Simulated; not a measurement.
The reference is Te (space group P3_121, No. 152; a = 4.521 Å, c = 5.955 Å; made of chains).

(Cell as relaxed with PBE.)

Levels (PAW, earlier PAW set): PBE (420 eV, no SOC); r2SCAN (500 eV, no spin-orbit coupling).

Each level relaxes its own structure.

```json
[
 {"base": "volume per atom", "PBE": "35.14 Å³", "r2SCAN": "36.44 Å³"},
 {"base": "lattice parameter a", "PBE": "8.544 bohr", "r2SCAN": "8.737 bohr"},
 {"base": "band gap", "PBE": "0.23 eV", "r2SCAN": "0.54 eV"}
]
```

One thing is altered: Co takes the place of Te on all its sites, then cell and atoms are relaxed.

```tsv
quantity	PBE	r2SCAN
largest site moment	1.72 μB	1.95 μB
volume per atom	10.91 Å³	10.84 Å³
magnetic state	ferromagnetic	ferromagnetic
band gap	zero	zero
```

PBE's largest site moment lies 0.23 μB below r2SCAN's; PBE's volume per atom lies 0.07 Å³ above r2SCAN's (0.7 %); the two agree on the magnetic state and band gap. Neither level is exact; r2SCAN is the comparison here, not a measurement.

Other magnetic orders, which the real material may have, were not ruled out. Spin-orbit coupling, missing from the scalar runs, can matter with Te. No phonon test of stability was made. Co left the parent's chain structure on relaxing and became face-centred cubic (Fm-3m), so its values are those of fcc Co. No dispersion term is included, though Te is made of chains, so the spacings between them can come out too wide. This is not the structure that Co has at room temperature and ambient pressure. A zero or small gap of Te can be the functional's error rather than a property of the material.
